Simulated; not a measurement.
Input and output of a self-consistent single point for MnS (zincblende type, R3m once one atom is moved, 2 atoms in the cell) (unnamed code).

Method of the run: PBEsol, default PAW files made with PBE (plane waves; the unnamed code).

```xyz
2
Lattice="0.0000 2.4809 2.4809 2.4809 0.0000 2.4809 2.4809 2.4809 0.0000" Properties=species:S:1:pos:R:3 pbc="T T T"
Mn     0.0289     0.0289     0.0289
S      1.2404     1.2404     1.2404
```
Moments meant for the start (each program seeds them in its own way; μB, in the order of the atoms Mn S): 4.0 0.0.

Reference input (self-consistent single point, DFT, PBEsol, plane waves, default PAW files made with PBE): basis.ecutwfc = 420 eV; kpoints.mp_grid.grid = 11 11 11; hamiltonian.xc = pbesol; hamiltonian.pseudopotentials = {kind: paw} (the program's default PAW files); magnetization.spin_polarized = true; scf.occupations.method = gaussian; scf.occupations.width = 0.1 eV. This run's input differs from it in these lines:

Unnamed-code input:
```diff
@@ -12,3 +12,3 @@
   mp_grid:
-    grid: [11, 11, 11]
+    grid: [18, 18, 18]
 hamiltonian:
@@ -21,3 +21,3 @@
   occupations:
-    method: gaussian
+    method: methfessel_paxton
     width: 0.1
```

Log, with long lists cut:

```
SCF iter   1: F=—  HF=-4752.787068 eV  |F-HF|=—  |Δ(HF+E_count)|=         —  Δρ=7.06e-2 (↑3.70e-2 ↓7.06e-2)  dr2=8.52e-1  dr2_m=6.96e-1  M=3.054 μB ∫|m|=3.111 μB  β_m=0.30  ethr=3.10e-3  ⟨swp⟩=5.0  Hψ=99298  notcnv=0
Mixer restart at iter 1: flushing history
all-band conjugate gradients solve this SCF's bands
preconditioner: auto → Kerker (q_TF=auto, 2.563 Å⁻¹)
spin=Collinear: Kerker preconditioning applied to the charge; magnetization (m = ρ↑ − ρ↓) channel mixes plain (no charge-response kernel on spin).
   [... lines left out ...]
SCF iter  16: F=—  HF=-4754.324545 eV  |F-HF|=—  |Δ(HF+E_count)|=   1.49e-7  S|Δr|=    0.00e0  Δρ=4.22e-6 (↑2.90e-6 ↓4.22e-6)  dr2=5.47e-9  dr2_m=2.36e-9  M=0.299 μB ∫|m|=0.320 μB  β_m=0.95  ethr=7.08e-11  ⟨swp⟩=4.6  Hψ=65020  notcnv=0
SCF iter  17: F=-4754.324545 eV  HF=-4754.324545 eV  |F-HF|=3.02e-10  |Δ(HF+E_count)|=   4.77e-9  S|Δr|=    0.00e0  Δρ=1.23e-6 (↑5.32e-7 ↓1.23e-6)  dr2=4.18e-10  dr2_m=1.18e-10  M=0.299 μB ∫|m|=0.320 μB  ethr=2.60e-11  ⟨swp⟩=3.1  Hψ=50692  notcnv=0
SCF 1 converged in 17 iterations: F = -4754.324545 eV  dr2 = 4.18e-10
   [... lines left out ...]
WARN: the starting moments were not kept: the SCF closed with an absolute magnetisation of 3.2e-1 μB, where they sum to 4 μB in size (1 site) …
Absolute magnetization: 0.3203 μB (∫|ρ↑−ρ↓|, with the PAW one-centre terms)
Free energy (F): -4754.324545 eV
Fermi energy:    11.470752 eV
   [... lines left out ...]
  atom   2  S      0.44506182     0.44506182     0.44506182
--- Stress (GPa, compression-positive) ---
       -4.041726       2.219825       2.219825
        2.219825      -4.041726       2.219825
        2.219825       2.219825      -4.041726
  P = ⅓ Tr σ = -4.0417 GPa (-40.417 kbar)
  The stress holds the Pulay correction. Without it, at fixed plane waves, as pw.x and ABINIT print it: P = -4.0623 GPa
```

The run converged in 17 iterations. Against the reference run the free energy rises by 2.5 meV/atom (an effect of the smearing method, whose −TS term shrinks from -6.2 to -0.3 meV/atom), the pressure moves little (-3.99 to -4.04 GPa), the largest force goes from 0.752 to 0.771 eV/Å and the size of the net moment stays at 0.15 μB/atom.

The starting cell comes from a database of computed structures (which also holds hypothetical and non-ambient phases and stackings), without a prior relaxation at this level. Its lattice was rescaled by up to half a per cent. One atom was moved a little off its site on purpose. The moments shrank to a small part of their start, a low-spin state in a cell much smaller than that of real zincblende MnS, which is a high-spin antiferromagnet. The program warned that a starting moment was not kept. With a pressure of about -4 GPa the cell is away from its equilibrium volume at this level. The unnamed code's pressure includes its estimate of the finite-basis (Pulay) stress.

Cost on one core of a shared machine: roughly 2 min.
